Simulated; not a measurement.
BN: biaxial strain +1.50 %, plane normal [001], relaxed out of plane

Take BN in the zinc blende structure (space group F-43m, No. 216; a = 3.6247 Å) as the base. Axes: x, y, z lie along the cube axes.

Modification: biaxial strain +1.50 %, plane normal [001], relaxed out of plane (Cartesian); in-plane vectors clamped, the third vector and the atoms free.

Computed with PBE, no spin-orbit coupling. k-mesh 16×16×16 (Γ-centred); smearing 0.05 eV (Fermi–Dirac).

The shortest interatomic distance goes up by 0.012 Å (1.570 Å → 1.582 Å) and the energy increases by 7.1 meV/atom. The pressure (mean of the normal stresses, compression positive) goes from zero to -8.27 GPa and the band gap falls by 0.39 eV (4.46 eV → 4.07 eV). The gap character comes out as indirect, Γ → M and the smallest direct gap falls by 0.34 eV, from 8.79 eV to 8.45 eV. The electron mass changes from 0.91 mₑ along k, 0.30 mₑ across (at X) to 0.89 mₑ along k, 0.30 mₑ across (at X) and the valence-band top at Γ (three highest levels, from the VBM) goes from 0.00, 0.00, 0.00 eV to 0.00, -0.20, -0.20 eV. The valley order (the lowest conduction-band minima on the path, energy above the VBM, named in the base's zone) goes from X along ⟨100⟩ 4.46 eV to X along [001] 4.07 eV; X along [100] 4.43 eV and the out-of-plane strain is -0.65 %. The ratio −ε⊥/ε∥ is 0.43 and the mean in-plane stress (compression positive) is -12.4 GPa.

Cost of the whole job for the changed cell (relaxation, final SCF and bands): about 16 core-seconds (a rough figure).

Effective masses come from finite differences of ±0.01 Å⁻¹. Along k means along the line from Γ to the band edge. Stability against distortions was not tested. Labels are those of the standard path for the cell's own space group.
